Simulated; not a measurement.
**ZnS, response to strain**

The parent structure is ZnS in the wurtzite structure (space group P6_3mc, No. 186; a = 3.845 Å, c = 6.306 Å). Axes: x lies along a and z along c of the hexagonal cell.

Strains are applied to the cell and any free atomic positions relax.

All numbers come from an electronic-structure code, PBE, PAW, cutoff 420 eV, scalar-relativistic without spin-orbit coupling.

Candidates:
(a) uniaxial strain ε_yy = −0.68 %
(b) uniaxial strain ε_xx = +1.40 %
(c) uniaxial strain ε_yy = −4.07 %
(d) tensor shear ε_yz = +3.50 %

Notes on the quantities. energy relative to the base: free energy F.

Problem. Order them by energy relative to the base, highest first.

Solution. (c) uniaxial strain ε_yy = −4.07 % (+13 meV/atom), (d) tensor shear ε_yz = +3.50 % (+8.5 meV/atom), (b) uniaxial strain ε_xx = +1.40 % (+1.4 meV/atom), (a) uniaxial strain ε_yy = −0.68 % (+0.3 meV/atom)

No phonon test of stability was made.
